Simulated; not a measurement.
## Several settings converged on AgCl (Fm-3m, 2 atoms in the cell)

```
CELL_PARAMETERS angstrom
      0.00000     2.76112     2.76112
      2.76112     0.00000     2.76112
      2.76112     2.76112     0.00000
ATOMIC_POSITIONS crystal
  Ag 0.00000 0.00000 0.00000
  Cl 0.50000 0.50000 0.50000
```

Base method: PBE (plane waves, PAW).

Base settings: basis.ecutwfc = 30.9 Ry; kpoints.mp_grid.grid = 8 8 8; hamiltonian.xc = pbe; hamiltonian.pseudopotentials = {kind: paw} (the program's default PAW files); scf.occupations.method = fermi_dirac; scf.occupations.width = 0.0015 Ry.

The count of work is k-points × plane waves × bands × iterations; it is no time. Core times come from one kind of shared machine, to one figure; runs under 30 s give none.

**Zone-centre phonons against the mesh**

In this ladder: scf.occupations.method = fixed; scf.occupations.width = default; phonons.method = dfpt; phonons.dielectric = true; phonons.rigid_motions = translations.

Frequencies are those of the unrelaxed cell, without the LO-TO term of polar crystals.

Only quantities that move along the ladder and can be compared are tabulated.

| kpoints.mp_grid.grid | highest zone-centre frequency (cm⁻¹) |
|---|---|
| 3 3 3 | 118.5 |
| 4 4 4 | 111.7 |
| 5 5 5 | 113.5 |
| 7 7 7 | 113.5 |
| 10 10 10 | 113.6 |
| 12 12 12 | 113.6 |
| 15 15 15 | 113.6 |
| 19 19 19 | 113.6 |

Coarsest kpoints.mp_grid.grid that holds the highest zone-centre frequency within 1 cm⁻¹ of the last step, with all finer ones: 5 5 5; the step before is off by 1.9 cm⁻¹.

**The size of the supercell around a displaced atom**

On AgCl (Fm-3m, 4 atoms in the cell), and larger cells.

Steps: 2 x 1 x 1 supercell, one Ag atom moved by 0.02 angstrom along z; 2 x 2 x 1 supercell, one Ag atom moved by 0.02 angstrom along z; and so on, with the mesh thinned in proportion.

Only quantities that move along the ladder and can be compared are tabulated.

```csv
atoms,largest change of a force by the displacement (eV/Å),count of work / last,core time / last (rough)
4,0.0387,0.075,–
8,0.0417,0.12,–
16,0.0413,0.19,0.06
24,0.0416,0.86,0.3
36,0.0418,1.0,0.4
54,0.0418,1.0,1
```

Smallest size that holds the largest change of a force by the displacement within 0.002 eV/Å of the last step, with all finer ones: 8, at 0.12 of the last step's count of work; the step before is off by 0.0032 eV/Å.

On the base run: the starting cell has typed, rounded lattice constants, without a prior relaxation at this level. Its lattice was rescaled by up to half a per cent.

Keys are those of the program.
